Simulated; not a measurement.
Consider BeO in the wurtzite structure (space group P6_3mc, No. 186; a = 2.712 Å, c = 4.405 Å). Axes: x lies along a and z along c of the hexagonal cell.

Level of theory: PBE, no SOC.

Strains are applied to the cell and any free atomic positions relax; under biaxial strain the out-of-plane vector relaxes too.

One change was made to it. Results:

```json
[
 {"quantity": "pressure (mean of the normal stresses, compression positive)", "base": "0.00 GPa", "after": "-1.21 GPa"},
 {"quantity": "valence-band top at Γ (three highest levels, from the VBM)", "base": "0.00, -0.04, -0.04 eV", "after": "0.00, -0.06, -0.16 eV"},
 {"quantity": "band gap", "base": "7.45 eV", "after": "7.34 eV"}
]
```

**Question.** What was done to the base?
(A) strain tensor (xx, yy, zz, yz, xz, xy) = (+1.45, −0.36, −0.48, −0.25, −0.63, −0.22) %
(B) tensor shear ε_xz = −3.08 %
(C) tensor shear ε_yz = −1.68 %
(D) biaxial strain +1.95 %, plane normal [001], relaxed out of plane
(E) isotropic strain +2.78 %

**Answer.** A, strain tensor (xx, yy, zz, yz, xz, xy) = (+1.45, −0.36, −0.48, −0.25, −0.63, −0.22) %. For comparison, the valence-band top at Γ in the other runs: isotropic strain +2.78 % gives 0.00, -0.04, -0.04 eV; tensor shear ε_xz = −3.08 % gives 0.00, -0.20, -0.35 eV; tensor shear ε_yz = −1.68 % gives 0.00, -0.12, -0.20 eV; biaxial strain +1.95 %, plane normal [001], relaxed out of plane gives 0.00, -0.17, -0.17 eV.

Stability against distortions was not tested.
